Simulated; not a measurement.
**ScCuO2, response to strain**

Take ScCuO₂ (space group P6_3/mmc, No. 194; a = 3.203 Å, c = 11.284 Å) as the base. Axes: x lies along a and z along c of the hexagonal cell.

Strains are applied to the cell and any free atomic positions relax.

Method: PBEsol, without spin-orbit coupling.

Notes on the quantities. energy relative to the base: free energy F.

```json
[
 {"change": "base", "energy relative to the base": "0 meV/atom", "electron mass": "–", "band gap": "2.33 eV"},
 {"change": "uniaxial strain ε_xx = −3.00 %", "energy relative to the base": "+8.1 meV/atom", "electron mass": "1.2 mₑ along k, 0.92 mₑ across (at M)", "band gap": "2.19 eV"},
 {"change": "uniaxial strain ε_xx = −2.25 %", "energy relative to the base": "+4.5 meV/atom", "electron mass": "1.1 mₑ along k, 0.95 mₑ across (at M)", "band gap": "2.23 eV"},
 {"change": "uniaxial strain ε_xx = −1.50 %", "energy relative to the base": "+2.0 meV/atom", "electron mass": "0.99 mₑ along x, 1.0 mₑ along y, 0.97 mₑ along z (at M)", "band gap": "2.26 eV"},
 {"change": "uniaxial strain ε_xx = −0.75 %", "energy relative to the base": "+0.5 meV/atom", "electron mass": "1.0 mₑ along x, 0.97 mₑ across (at M)", "band gap": "2.30 eV"}
]
```

Effective masses come from finite differences of ±0.01 Å⁻¹. Along k means along the line from Γ to the band edge. Stability against distortions was not tested. No Hubbard U is applied. The final runs are not spin-polarised.
